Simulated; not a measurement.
A calculation on SiF4 (I-43m, No. 217, 5 atoms in the cell) returned volume 18.17 Å³/atom, cohesive energy 5.25 eV/atom.

Which level of theory produced these numbers?
A) HSE06
B) r²SCAN
C) PBEsol
D) PBE0

C, PBEsol

The others give: r²SCAN 15.46 Å³/atom, 5.02 eV/atom; HSE06 18.46 Å³/atom, 4.86 eV/atom; PBE0 18.47 Å³/atom, 4.85 eV/atom.

Unless a cell is named, each level is at its own relaxed cell.

Caveats: the relaxation could not lower the start's symmetry, so the cell can be a saddle point above a distorted one (r²SCAN, HSE06, PBE0, PBEsol). The program's density-functional and Hartree–Fock values are scalar-relativistic unless marked +SOC, with PAW data made under PBE.
